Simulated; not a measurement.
Some atoms of an NVE trajectory of WC (hexagonal), cell W36C36, with the crystal as the starting point [in the run: it stayed crystalline; mean temperature 2380 K (target 2500 K); density 14.70 g/cm³, volume +6 % from the start crystal's; mean pressure -1.5 GPa against a target of 0; under uneven stress (diagonal components 2.0 GPa apart)]; time step 1.0 fs, velocity Verlet. All values below come from PBE (plane waves, PAW). On the run's last frame a denser k-mesh moved the forces by 0.049 eV/Å rms, the static pressure by 0.01 GPa and the free energy by 1 meV/atom, which is about how far such values are converged.

```tsv
atom	mass (u)	x y z (Å)	v (Å/fs)	F (eV/Å)
W7	183.840	0.26653 -0.06321 2.81782	0.001284 0.000465 0.005256	-3.0063 -2.1615 2.0433
W8	183.840	1.65088 2.37708 2.88443	-0.000613 0.002929 0.001425	0.5208 2.9686 -0.4504
C14	12.011	1.72929 9.51115 1.53723	-0.003141 -0.008797 -0.001030	-2.7583 -3.0046 -2.6483
C22	12.011	1.57058 9.44884 7.11445	0.008063 -0.015440 0.032168	-1.2757 -2.4533 1.9091
W27	183.840	3.01329 -0.22581 -0.06159	-0.002205 -0.001698 -0.000380	2.0333 0.5047 -0.9063
W39	183.840	3.11169 4.86482 -0.03741	0.004195 0.004946 0.002741	0.8062 2.5200 -0.8411
C58	12.011	7.62149 3.94908 7.15457	0.010263 0.004798 -0.032978	-1.3014 1.1936 0.8536
C66	12.011	7.45090 9.22226 4.36574	-0.015618 -0.000899 0.001866	0.0907 1.0119 -0.7569
```

Problem. Give their positions one step later.

Solution. x' = x + vΔt + FΔt²/(2m), with 1 eV/(Å·u) = 0.0096485 Å/fs².
```
atom               x' y' z' (Å)
----  -------------------------
W7     0.26774 -0.06280 2.82313
W8      1.65028 2.38008 2.88584
C14     1.72505 9.50114 1.53514
C22     1.57813 9.43242 7.14739
W27   3.01113 -0.22749 -0.06199
W39    3.11590 4.86983 -0.03469
C58     7.63123 3.95436 7.12193
C66     7.43532 9.22176 4.36730
```
